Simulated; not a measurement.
F on the 1x1 (0001) surface of hexagonal WC (cut with top plane W), one in a 2x2 cell, energies for each (29.6 Å²). Energies are against ½ F2(g), without zero-point or thermal terms; each row is named by its start.

Host crystal: hexagonal WC, a metal or without a clear band gap (PBE).

These are PBE (plane waves to 420 eV, PAW) values and carry that method's errors.

Problem. Which site binds most strongly?
A) hollow W-W-W
B) top W
C) over C at depth 1.4 Å

Solution. C, over C at depth 1.4 Å. Adsorption energies: over C at depth 1.4 Å -3.79 eV; hollow W-W-W -3.39 eV; top W -3.36 eV.
